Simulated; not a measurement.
SiCl4 adsorbed on different surfaces

These are PBE-D3(BJ) (plane waves to 420 eV, PAW) values and carry that method's errors. Energies are static, against the free molecule and the relaxed surface, one molecule a surface cell, each from one prepared geometry; negative means bound. Cells are small and meshes coarse, so shifts of a tenth of an eV are possible. Spin was allowed only where an open shell was expected (on metallic slabs mostly not); no spin-orbit coupling or Hubbard U.

```tsv
surface	adsorption energy (eV)	of which D3 dispersion (eV)
Si(111):H with two OH	-0.35	-0.36
MgO(100)	-0.64	-0.68
Si(111):H with one OH	-0.41	-0.41
beta-cristobalite SiO2(111) with single silanols	-0.39	-0.35
Si(100)-2x1:F	-0.30	-0.31
rutile TiO2(110) with three F and three H	-0.49	-0.52
```

### Question
By what factor does the residence time at 473 K on the strongest binder exceed that on the weakest, for equal prefactors?

### Answer
Nearly all of the binding is dispersion on every one of these surfaces, so the dispersion term largely sets the order; only cristobalite and Si(111):H with two OH, close in dispersion, change places. Residence times go as exp(-E_ads / kT) with kT = 0.0408 eV, so the ratio is exp((0.64 - 0.30) / 0.0408) = about 10^3.6, for MgO(100) over Si(100)-2x1:F.

The cristobalite slab is an idealised model of a hydroxylated silica surface, not a relaxed bulk phase.
